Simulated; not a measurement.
The reference is CdS in the wurtzite structure (space group P6_3mc, No. 186; a = 4.124 Å, c = 6.712 Å).

Levels (PAW, earlier PAW set): PBEsol (420 eV, spin-orbit coupling left out); HSE06 (420 eV, without spin-orbit coupling).

Its gap is 1.09 eV with PBEsol and 2.26 eV with HSE06.

One thing is altered: every Cd is replaced by Zn, then cell and atoms are relaxed.

With PBEsol the gap becomes 2.15 eV.

Q: If the HSE06 correction stayed the same, what would the HSE06 gap be, and what does the HSE06 run give?

A: A rigid correction of +1.17 eV gives 3.32 eV. The HSE06 run gives 3.53 eV, so the correction itself changes by +0.21 eV.

Single points use the geometry relaxed with PBEsol. No phonon test of stability was made.
